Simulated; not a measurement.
CO on the 1x1 (111) surface of fcc Rh, one in a 1x1 cell, energies for each (6.4 Å²). Energies are against CO(g), without zero-point or thermal terms; each row is named by its start.

Method: PBE (plane waves to 420 eV, PAW).

Model: slab of 4 Rh layers (one atom each), 6.5 Å thick at the start under the adsorbate (thin: gaps and levels are the slab's own), 12x12x1 mesh, Fermi-Dirac 0.1 eV, dipole correction, 2 atoms held, the rest relaxed; each run with such symmetry as its start has; no spin, no spin-orbit, no U, no dispersion correction.

A negative adsorption energy means that the adsorbate is more stable on the surface than in its reference. Starts that drift may end in the same place. Heights count from the host atoms within 0.3 Å of the top one.

| starting site | E_ads (eV) | height (Å) | nearest host atom (Å) | bonded to | Δ work function (eV) | lateral drift (Å) |
|---|---|---|---|---|---|---|
| top Rh | -1.06 | 1.84 | Rh 1.84 | Rh | 1.03 | 0.0 |
| hollow Rh-Rh-Rh over Rh at depth 2.2 Å | -1.16 | 1.42 | Rh 2.11 | 3 Rh | 2.29 | 0.0 |
| hollow Rh-Rh-Rh over Rh at depth 4.4 Å | -1.17 | 1.42 | Rh 2.11 | 3 Rh | 2.25 | 0.0 |
| bridge Rh-Rh (span 2.7 Å) | -1.17 | 1.42 | Rh 2.11 | 3 Rh | 2.24 | 0.8 |
